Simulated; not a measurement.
The starting structures come from a database of crystals and need not be the phases stable at ambient conditions.

By PBEsol, the system below comes out a metal.

Number of open channels of spin up (spin-polarised run started from antiparallel Sc and Co moments, which nearly vanish: 0.13 μB on Co, -0.03 μB on Sc, 0.06 μB a cell) at the Fermi level over the two-dimensional zone of ScCo (Pm-3m, CsCl type, 2 atoms a cell, 15.5 Å³ an atom, -8 GPa at this level), current along the normal of (001), in fractions of the in-plane reciprocal vectors; no spin-orbit coupling.

The numbers are results of PBEsol (plane waves, PAW), not measurements.

```
|999633333333333333333333333699|
|996333333333333333333333333369|
|633333333333333333333333333333|
|633333333000333333300033333333|
|333333333000000000000033333333|
|333333330000000000000003333333|
|933030000000000000000000003033|
|333330000000000000000000003333|
|333330000000000000000000003333|
|333333000000000000000000033333|
|333333000000000000000000033333|
|333333000000000000000000033333|
|333333000000000000000000033333|
|333333000000000000000000033333|
|333330000000000000000000003333|
|333330000000000000000000003333|
|933030000000000000000000003033|
|333333300000000000000000333333|
|333333333000000000000033333333|
|633333333000333333300033333333|
|633333333333333333333333333333|
|963333333033333333333033333336|
|999633333333333333333333333699|
|999966333933333333333933366999|
```
Scale: ten equal steps from 0 (start of '0') to 3 (end of '9'), in the order '0123456789'; x runs from -0.500 to 0.467, y from -0.500 (bottom) to 0.467 (top).

### Question
The cell's area is 9.87 Å². Estimate the mean number of channels and the conductance per area of spin up.

### Answer
Mean 0.68 channels, 41 % of the zone closed; G/A = 3.874 × 10⁻⁵ S × 0.68 / 9.87 Å² = 0.27 × 10¹⁵ S/m². This holds for spin up only: small as the remaining moment is, spin down has 0.45 channels and 0.18 × 10¹⁵ S/m² in this run.
